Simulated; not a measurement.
Starting structure for the (201) surface of tetragonal WSi2 in its 1x1 cell (cut with top plane Si, bottom plane Si), outermost plane spacing 0.26 Å in the ideal cut.

```
CELL_PARAMETERS angstrom
      3.22917     0.00000     0.00000
      0.00000    16.06329     0.00000
      0.00000     0.00000    27.00000
ATOMIC_POSITIONS crystal
  Si 0.00000 0.16052 0.29993
  W  0.50000 0.73990 0.30962
  Si 0.00000 0.31927 0.31931
  Si 0.50000 0.90042 0.32922
  W  0.00000 0.47979 0.33891
  Si 0.50000 0.05917 0.34860
  Si 0.00000 0.64032 0.35851
  W  0.50000 0.21969 0.36820
  Si 0.00000 0.79907 0.37789
  Si 0.50000 0.38021 0.38780
  W  0.00000 0.95959 0.39749
  Si 0.50000 0.53896 0.40718
  Si 0.00000 0.12011 0.41709
  W  0.50000 0.69948 0.42678
  Si 0.00000 0.27886 0.43647
  Si 0.50000 0.86001 0.44637
  W  0.00000 0.43938 0.45607
  Si 0.50000 0.01876 0.46576
  Si 0.00000 0.59990 0.47566
  W  0.50000 0.17928 0.48536
  Si 0.00000 0.75865 0.49505
  Si 0.50000 0.33980 0.50495
  W  0.00000 0.91918 0.51464
  Si 0.50000 0.49855 0.52434
  Si 0.00000 0.07970 0.53424
  W  0.50000 0.65907 0.54393
  Si 0.00000 0.23845 0.55363
  Si 0.50000 0.81959 0.56353
  W  0.00000 0.39897 0.57322
  Si 0.50000 0.97834 0.58291
  Si 0.00000 0.55949 0.59282
  W  0.50000 0.13887 0.60251
  Si 0.00000 0.71824 0.61220
  Si 0.50000 0.29939 0.62211
  W  0.00000 0.87876 0.63180
  Si 0.50000 0.45814 0.64149
  Si 0.00000 0.03929 0.65140
  W  0.50000 0.61866 0.66109
  Si 0.00000 0.19804 0.67078
  Si 0.50000 0.77918 0.68069
  W  0.00000 0.35856 0.69038
  Si 0.50000 0.93793 0.70007
```

Level of theory: PBE (plane waves to 420 eV, PAW).

Set-up: 42 atoms, Si28W14, 10.8 Å thick at the start; mesh 12x3x1; 0.1 eV smearing; dipole correction on; all atoms relaxed; symmetry of the start imposed; no spin, no spin-orbit, no U.

Which atoms move most when this structure relaxes, how far, and what energy is gained?

the energy falls by 1.45 eV. Moves over a fifth of the largest (Å, atoms counted from 1):

```
atom    Δx     Δy     Δz
----  ----  -----  -----
Si1   0.00   0.17  -0.14
Si42  0.00  -0.17   0.14
W2    0.00  -0.01   0.20
W5    0.00  -0.11   0.17
W38   0.00   0.11  -0.17
W41   0.00   0.01  -0.20
Si7   0.00  -0.13  -0.09
Si36  0.00   0.13   0.09
Si4   0.00  -0.15  -0.02
W8    0.00  -0.02   0.15
W35   0.00   0.02  -0.15
Si39  0.00   0.15   0.02
Si6   0.00   0.09   0.05
Si37  0.00  -0.09  -0.05
Si10  0.00  -0.07  -0.03
Si33  0.00   0.07   0.03
W20   0.00  -0.01   0.06
W23   0.00   0.01  -0.06
Si3   0.00  -0.05   0.02
Si15  0.00   0.02   0.05
W17   0.00  -0.01   0.05
W26   0.00   0.01  -0.05
Si28  0.00  -0.02  -0.05
Si40  0.00   0.05  -0.02
```

Path of the relaxation:

```csv
step,E − E_final (eV),largest force component (eV/Å)
1,1.451,2.113
2,0.271,0.576
3,0.123,0.179
4,0.063,0.158
6,0.009,0.151
7,0.003,0.089
8,0.000,0.010
9,0.000,0.010
```
